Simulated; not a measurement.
# How the lattice parameter a of CaO (Fm-3m, No. 225, 8 atoms in the cell; start mp-1079707) moves with the method

No measured value is used here.

| level (code) | value (Å) |
|---|---|
| LDA | 4.708 |
| PBE | 4.831 |
| PBEsol | ___ |
| PBE-D3(BJ) | 4.783 |
| r²SCAN | ___ |
| r²SCAN+rVV10 | 4.780 |

### Question
Some entries are withheld; supply them.

### Answer

- PBEsol, value (Å): 4.767
- r²SCAN, value (Å): 4.795

The relaxed cell is rock salt, the stable phase of CaO at ambient pressure, and a is that of its conventional cubic cell. Cutoffs differ between the levels. The program's density-functional and Hartree–Fock values are scalar-relativistic unless marked +SOC, with PAW data made under PBE.

The start, mp-1079707, is a Materials Project structure with a much larger volume (23.3 Å³/atom), which collapsed to rock salt on relaxation.
